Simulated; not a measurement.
**Ru vacancy + N interstitial (hcp Ru host)**

These are PBE, PAW (plane waves to 420 eV) values and carry that method's errors. Set-up: 48-site cell; 4×4×4 shifted k-points; start: the Ru site; off centre in the vacancy; energies good to tenths of an eV; the relaxation kept the symmetry of the starting site; relaxed from one start, so a lower configuration may exist; flagged in the runs: a host that isn't quite at rest in this cell.

Neighbours after relaxation, in Å: of the emptied site: N 1.76; of the N atom: Ru 1.98, Ru 1.99, Ru 1.99, Ru 2.00, Ru 2.06.

Formation energies E_f are those of the neutral cell. Chemical conditions: host crystal and elements as references (Δμ(Ru) = 0.00 eV, Δμ(N) = 0.00 eV; N taken from its element, since no compound that bounds it was computed at this level; only phases computed here count, gases as isolated molecules at 0 K). Reference phases: N: N2 molecule in a box, Ru: hcp Ru.

```csv
charge,moment (μB),largest move off a lattice site (Å),"E_f, host crystal and elements as references (eV)"
0,not spin-polarised,0.11,3.44
```

Flagged in the runs: a host that isn't quite at rest in this cell.
